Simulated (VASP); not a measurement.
**PbO: transverse stress against strain**

PbO (litharge, P4/nmm, 20.024 Å³/atom and stress up to 0.03 GPa in the relaxed cell, c along z) under a strain ε along c (axis z), the other axes held. PBEsol in VASP (plane waves, PAW), 600 eV, 8×8×6 Γ-centred mesh, Gaussian smearing 0.05 eV; ions are relaxed within the symmetry of each strained cell, but held fixed in the zero-strain run, where forces stay under 0.02 eV/Å. Stress is positive for a compressed cell.

Here s stands for strain and y for stress xx.

| strain (%) | stress xx (GPa) |
|---|---|
| -3.00 | ? |
| -1.50 | 0.26 |
| -1.00 | 0.17 |
| -0.50 | 0.09 |
| 0.00 | -0.03 |
| 0.50 | -0.06 |
| 1.00 | -0.13 |
| 1.50 | -0.18 |

Fit y of the 7 rows that show it with a straight line. Means: s 0, y 0.017. About the means, the sum of products is -1.0350 and the sum of squares of s is 7.0000; the slope is their ratio. Least squares gives y = 0.017 - 0.1479·s. Residuals (row less fit): 0.021, 0.005, -0.001, -0.047, -0.003, 0.001, 0.025; standard error 0.026 (degrees of freedom: 5). The slope gives the elastic constant C13 = 14.8 ± 1.0 GPa (± standard error of the fit, most of which comes from the zero-strain row).

Task: Estimate the missing y (s = -3.00); what did the run itself give?

Result: y = 0.017 - 0.1479 × (-3.0) = 0.461 GPa. The calculation gives 0.54 GPa, 0.079 GPa above the prediction (11.0 % of the range of y in the table). The row lies outside the fitted rows, so this is an extrapolation. From the scatter of the fitted rows alone, a prediction at this place has a standard error of 0.040 GPa, so the miss is 2.0 times that.

A polynomial of degree 2 through the 12 other runs of the series gives 0.55 there, so most of the miss is curvature that the fit leaves out. Spin-orbit coupling is left out, which can shift these values for the heavy elements here. For PbO: without a dispersion term in the relaxation, distances and binding between the weakly bound layers, chains or molecules are unreliable, and so is what depends on them. The zero-strain row lies 0.047 GPa below the line while its neighbours lie almost on it, probably because its ions weren't relaxed like theirs. The scatter of the fit is thus mostly an artefact of that row, which doesn't change the slope.
